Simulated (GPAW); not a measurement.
## A series of runs on ZnS (P6_3mc, 4 atoms in the cell)

```yaml
crystal:
  lattice:
    - [3.82270, 0.00000, 0.00000]
    - [-1.91135, 3.31055, 0.00000]
    - [0.00000, 0.00000, 6.26070]
  atoms:
    - { symbol: Zn, position: [0.33333, 0.66667, 0.00000] }
    - { symbol: Zn, position: [0.66667, 0.33333, 0.50000] }
    - { symbol: S, position: [0.33333, 0.66667, 0.37480] }
    - { symbol: S, position: [0.66667, 0.33333, 0.87480] }
```

Base run A: PBE, GPAW PAW datasets PBE (gpaw-data 1.0.1) run with GPAW, self-consistent single point.

Its settings: mode = pw; ecut = 850 eV; xc = PBE; kpts = 7 7 4; mesh shift (steps) = 0 0 0; occupations.name = methfessel-paxton; occupations.width = 0.272 eV; occupations.order = 1; nbands = -10; symmetry.symmorphic = false; symmetry.tolerance = 0.0005; maxiter = 100.

The starting cell comes from a database of published, mostly measured structures (it also holds non-ambient and calculated ones), without a prior relaxation at this level. Run A has a gap of 2.16 eV at Γ between the valence and conduction bands; the wide smearing only leaves the top of the valence band partly filled.

Total energies depend on the potentials, the functional and any Hubbard or dispersion term, so they are compared only between runs that share all of them.

Run A gave: pressure (GPa) 1.42; largest force (eV/Å) 0.012. The forces along c do not sum to zero (0.008 on each Zn, −0.012 on each S), so part of them is numerical noise, and their small changes between the runs cannot safely be put down to U.

Runs:
- B: setups: default → {Zn: :d,1.0} [PBE+U]
- C: setups: default → {Zn: :d,2.0} [PBE+U]
- D: setups: default → {Zn: :d,3.0} [PBE+U]
- E: setups: default → {Zn: :d,4.0} [PBE+U]
- F: setups: default → {Zn: :d,5.0} [PBE+U]
- G: setups: default → {Zn: :d,6.0} [PBE+U]
- H: setups: default → {Zn: :d,7.0} [PBE+U]
- I: setups: default → {Zn: :d,8.0} [PBE+U]

What does run H change against A?

The pressure goes from 1.42 to 1.17 GPa. The forces stay small.

What does run F change against A?

The pressure moves little (1.42 to 1.34 GPa). The forces stay small.

What does run G change against A?

The pressure goes from 1.42 to 1.28 GPa. The forces stay small.

```tsv
run	pressure (GPa)	largest force (eV/Å)
A	1.42	0.012
B	1.42	0.007
C	1.41	0.008
D	1.43	0.004
E	1.39	0.008
F	1.34	0.005
G	1.28	0.001
H	1.17	0.001
I	1.06	0.002
```
